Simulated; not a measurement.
Br on the 1x1 (0001) surface of hcp Ru, one in a 1x1 cell, energies for each (6.4 Å²). Energies are against ½ Br2(g), without zero-point or thermal terms; each row is named by its start.

Method: PBE (plane waves to 420 eV, PAW).

Q: Which site is lowest in energy at this full coverage?
A. hollow Ru-Ru-Ru
B. top Ru
C. hollow Ru-Ru-Ru over Ru at depth 2.1 Å

A: B, top Ru. Adsorption energies: top Ru 0.14 eV; hollow Ru-Ru-Ru 0.56 eV; hollow Ru-Ru-Ru over Ru at depth 2.1 Å 0.59 eV. All are positive, so no site binds Br against Br2 here: the Br atoms are only 2.72 Å apart and repel each other. The order needn't hold for Br at low coverage.
